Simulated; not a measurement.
**rock-salt MgO (1 1 1) on 3C silicon carbide (1 1 1) (film strained to the substrate, faces as cut)**

A periodic stack without vacuum, rock-salt MgO (1 1 1) on 3C silicon carbide (1 1 1) (film strained to the substrate, faces as cut): substrate slab C6Si6, film Mg4O5, surface cells [[0, -1], [1, -1]] and [[0, -1], [1, -1]], film strained by +3.0 and +3.0 %, faces C/Si and O/O as cut (like faces can put a slab off its formula). The substrate is cut through its Si–C bilayers, not between them, so that its outermost C and Si atoms keep only one Si–C bond each: an unusual, hypothetical termination.

The start was prepared with a machine-learned potential, and the result is one local minimum, with the in-plane cell held and forces under 0.04 eV/Å; the film can end far from its bulk form.

Method: PBE (plane waves to 420 eV, PAW). No spin–orbit coupling; PBE gaps are too small against experiment. Its k-point mesh 9×9×1, Fermi–Dirac width 0.05 eV.

| Quantity | Result |
|---|---|
| interface area | 8.3 Å² |
| period | 26.98 Å |
| gaps between the outermost planes at the two interfaces | 1.71 and 1.30 Å |
| C–O contacts across the interfaces within 1.22 times the sum of covalent radii | 1, mean 1.30 Å |
| O–Si contacts across the interfaces within 1.22 times the sum of covalent radii | 1, mean 1.71 Å |
| two interfaces | unlike (C–O and Si–O) |
| bands of the whole stack | overlap: metallic, so no band offsets are given |
| spin-polarised check at this geometry | falls back to no moment |
| slope of the mean potential energy in the substrate | -1.5 MV/cm × e |

```
Mg4C6O5Si6
1.0
    3.09639     0.00018     0.09945
    1.54835     2.68224     0.02895
    2.15921     0.23798    27.06268
C Si Mg O
6 6 4 5
Direct
  0.21104   0.43218   0.02345
  0.42566   0.77792   0.11469
  0.66718   0.11000   0.20877
  0.90877   0.44230   0.30246
  0.15124   0.77436   0.39616
  0.39422   0.10663   0.48931
  0.11502   0.44513   0.09096
  0.35672   0.77692   0.18533
  0.59826   0.10927   0.27898
  0.84067   0.44133   0.37267
  0.08307   0.77356   0.46647
  0.32604   0.10659   0.56039
  0.89432   0.77193   0.66116
  0.14005   0.10467   0.75160
  0.38476   0.43695   0.84183
  0.62821   0.76921   0.93259
  0.26411   0.10550   0.62371
  0.51413   0.43839   0.70954
  0.75895   0.77081   0.79984
  0.00329   0.10307   0.89021
  0.25214   0.43588   0.97523
```
